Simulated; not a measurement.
The reference is SiO₂ (space group P4_2/nmc, No. 137; a = 2.821 Å, c = 8.603 Å). Axes: x, y, z lie along a, b, c of the conventional cell.

One thing is altered: biaxial strain +2.88 %, plane normal [001] (Cartesian); in-plane vectors clamped, the third vector and the atoms free.

Levels (PAW): PBEsol (420 eV, no SOC); r2SCAN (500 eV, no SOC); HSE06 (420 eV, without spin-orbit coupling).

At the geometry relaxed with PBEsol, these levels gave the following band gaps, in shuffled order: (a) 6.50 eV, (b) 4.49 eV, (c) 5.35 eV.

Task: Match each gap to its level.

Result: (a) HSE06; (b) PBEsol; (c) r2SCAN.

Single-point levels were not relaxed again; they use the geometry named. HSE06 was sampled on its mesh, a few special points and the semilocal edge points, so its gap is an upper bound. Each relaxation kept the symmetry of its starting cell; stability was not tested. SiO2 in this structure type is a model phase that may not exist.
